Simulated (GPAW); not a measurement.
**Several settings converged on a (001) slab of Y (cut from a parent of space group no. 194; 2 atoms in the cell)**

```xyz
2
Lattice="3.6391 0.0000 0.0000 -1.8195 3.1515 0.0000 0.0000 0.0000 16.8564" Properties=species:S:1:pos:R:3 pbc="T T T"
Y      1.8195     1.0505     9.8564
Y      0.0000     2.1010     7.0000
```

Base method: PBE, GPAW PAW datasets PBE (gpaw-data 1.0.1) (plane waves; GPAW).

Base settings: mode = pw; ecut = 550 eV; xc = PBE; kpts = 5 5 1; mesh shift (steps) = 0 0 0; occupations.name = methfessel-paxton; occupations.width = 0.1 eV; occupations.order = 0; nbands = -6; symmetry.symmorphic = false.

The count of work is k-points × plane waves × bands × iterations; it is no time. Core times come from one kind of shared machine, to one figure; runs under 30 s give none.

**The vacuum**

The mesh stays at the base's, so the ladder's end is converged at best in this setting alone.

Only quantities that move along the ladder and can be compared are tabulated.

| vacuum between outermost atoms (Å) | free energy less the last step's (meV/atom) | largest difference of a force vector from the last step's (eV/Å) | count of work / last |
|---|---|---|---|
| 3.0 | -737.84 | 0.703 | 0.10 |
| 4.0 | -390.75 | 0.989 | 0.17 |
| 5.0 | -172.54 | 0.718 | 0.18 |
| 6.0 | -62.40 | 0.462 | 0.26 |
| 7.0 | -18.57 | 0.228 | 0.26 |
| 8.0 | -5.17 | 0.111 | 0.29 |
| 10.0 | -0.38 | 0.026 | 0.33 |
| 12.0 | -0.01 | 0.006 | 0.49 |
| 14.0 | 0.00 | 0.001 | 0.51 |
| 17.0 | 0.00 | 0.000 | 0.60 |
| 20.0 | 0.01 | 0.000 | 0.70 |
| 25.0 | 0.01 | 0.000 | 0.85 |
| 30.0 | 0.00 | 0.000 | 1.0 |

Smallest vacuum between outermost atoms (Å) that holds the free energy within 2 meV/atom of the last step, with all finer ones: 10.0, at 0.33 of the last step's count of work; the step before is off by 5.2 meV/atom.

Smallest vacuum between outermost atoms (Å) that holds the forces within 0.01 eV/Å of the last step, with all finer ones: 12.0; the step before is off by 0.026 eV/Å.

**The k-point mesh**

Only quantities that move along the ladder and can be compared are tabulated.

| kpts | free energy less the last step's (meV/atom) | largest difference of a force vector from the last step's (eV/Å) | count of work / last | core time / last (rough) |
|---|---|---|---|---|
| 2 2 1 | -632.75 | 0.174 | 0.018 | – |
| 3 3 1 | 57.87 | 0.022 | 0.033 | – |
| 4 4 1 | 65.66 | 0.053 | 0.065 | – |
| 5 5 1 | -18.86 | 0.080 | 0.067 | – |
| 6 6 1 | -0.15 | 0.016 | 0.078 | – |
| 7 7 1 | 2.73 | 0.023 | 0.10 | – |
| 8 8 1 | -0.14 | 0.002 | 0.14 | – |
| 9 9 1 | -1.70 | 0.003 | 0.13 | – |
| 10 10 1 | 2.51 | 0.004 | 0.17 | – |
| 12 12 1 | -0.89 | 0.001 | 0.26 | 0.2 |
| 14 14 1 | 0.61 | 0.002 | 0.32 | 0.2 |
| 17 17 1 | 0.26 | 0.000 | 0.42 | 0.4 |
| 20 20 1 | 0.06 | 0.003 | 0.51 | 0.2 |
| 23 23 1 | -0.02 | 0.002 | 0.65 | 0.6 |
| 27 27 1 | 0.00 | 0.000 | 1.0 | 1 |

Coarsest kpts that holds the free energy within 2 meV/atom of the last step, with all finer ones: 12 12 1, at 0.26 of the last step's count of work and about 0.2 of the last step's time; the step before is off by 2.5 meV/atom.

Coarsest kpts that holds the forces within 0.01 eV/Å of the last step, with all finer ones: 8 8 1, at 0.14 of the last step's count of work; the step before is off by 0.023 eV/Å.

**The plane-wave cutoff**

The mesh stays at the base's, so the ladder's end is converged at best in this setting alone.

Only quantities that move along the ladder and can be compared are tabulated.

```csv
ecut,free energy less the last step's (meV/atom),count of work / last
275 eV,88.85,0.092
330 eV,41.56,0.12
385 eV,23.96,0.19
470 eV,8.29,0.23
550 eV,2.10,0.33
660 eV,0.18,0.40
825 eV,-0.02,0.48
1100 eV,0.00,1.0
```

Coarsest ecut that holds the free energy within 5 meV/atom of the last step, with all finer ones: 550 eV, at 0.33 of the last step's count of work; the step before is off by 8.3 meV/atom.

On the base run: the starting cell has typed, rounded lattice constants, without a prior relaxation at this level. The slab is cut from that crystal, and its faces are unrelaxed. Its lattice was rescaled by up to half a per cent. Without a gap this mesh is coarse (it stands for a supercell whose shortest in-plane vector is 18 Å).
